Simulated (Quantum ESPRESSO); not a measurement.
## Convergence study of shifted k-point meshes for O2 (C2/m, 2 atoms in the cell)

```
CELL_PARAMETERS angstrom
      2.86566    -1.67073     0.00000
      2.86566     1.67073     0.00000
     -2.40646     0.00000     3.66528
ATOMIC_POSITIONS crystal
  O  0.03118 0.03118 0.16921
  O  0.97455 0.97455 0.84443
```

Level of theory: PBE, GBRV 1.5 ultrasoft (PBE) pseudopotentials (plane waves; Quantum ESPRESSO).

Base settings: ecutwfc = 40 Ry; ecutrho = 200 Ry; occupations = fixed; potentials = {O: o_pbe_v1.2.uspp.F.UPF}; K_POINTS = automatic 8 8 6 0 0 0; nbnd = 10; conv_thr = 1e-10 Ry.

Only quantities that move along the ladder and can be compared are tabulated.

The count of work is k-points × plane waves × bands × iterations; it is no time. Core times come from one kind of shared machine, to one figure; runs under 30 s give none.

The starting cell comes from a database of computed structures (which also holds hypothetical and non-ambient phases and stackings), without a prior relaxation at this level. Its lattice was rescaled by up to half a per cent. One atom was moved a little off its site on purpose. In the base run, with a pressure of about -7 GPa the cell is away from its equilibrium volume at this level. In the base run, forces exceed 1 eV/Å.

| K_POINTS | free energy less the last step's (meV/atom) | pressure (GPa) | largest difference of a force vector from the last step's (eV/Å) | count of work / last | core time / last (rough) |
|---|---|---|---|---|---|
| automatic 2 2 2 1 1 1 | -44.39 | -8.11 | 0.105 | 0.00099 | – |
| automatic 3 3 2 1 1 1 | -6.20 | -7.41 | 0.018 | 0.0020 | – |
| automatic 3 3 3 1 1 1 | -5.13 | -7.36 | 0.018 | 0.0033 | – |
| automatic 5 5 4 1 1 1 | 0.46 | -7.26 | 0.014 | 0.011 | – |
| automatic 6 6 4 1 1 1 | -0.69 | -7.28 | 0.008 | 0.014 | – |
| automatic 6 6 5 1 1 1 | -0.02 | -7.27 | 0.013 | 0.018 | – |
| automatic 7 7 5 1 1 1 | 0.36 | -7.26 | 0.004 | 0.024 | – |
| automatic 8 8 6 1 1 1 | 0.44 | -7.26 | 0.004 | 0.036 | – |
| automatic 9 9 7 1 1 1 | 0.08 | -7.27 | 0.001 | 0.054 | – |
| automatic 10 10 8 1 1 1 | 0.02 | -7.27 | 0.001 | 0.074 | 0.09 |
| automatic 11 11 9 1 1 1 | -0.09 | -7.27 | 0.003 | 0.10 | 0.2 |
| automatic 13 13 10 1 1 1 | 0.13 | -7.27 | 0.001 | 0.20 | 0.3 |
| automatic 15 15 12 1 1 1 | -0.03 | -7.27 | 0.001 | 0.22 | 0.3 |
| automatic 19 19 14 1 1 1 | -0.01 | -7.27 | 0.000 | 0.40 | 0.6 |
| automatic 23 23 18 1 1 1 | 0.00 | -7.27 | 0.000 | 0.83 | 1.0 |
| automatic 26 26 19 1 1 1 | 0.00 | -7.27 | 0.000 | 1.0 | 1 |

Coarsest K_POINTS that holds the free energy within 0.5 meV/atom of the last step, with all finer ones: automatic 6 6 5 1 1 1, at 0.018 of the last step's count of work; the step before is off by 0.69 meV/atom.

Coarsest K_POINTS that holds the forces within 0.02 eV/Å of the last step, with all finer ones: automatic 3 3 2 1 1 1, at 0.0020 of the last step's count of work; the step before is off by 0.11 eV/Å.

Coarsest K_POINTS that holds the pressure within 0.5 GPa of the last step, with all finer ones: automatic 3 3 2 1 1 1, at 0.0020 of the last step's count of work; the step before is off by 0.84 GPa.

Left out of this page: 1 run of the series failed or unconverged.
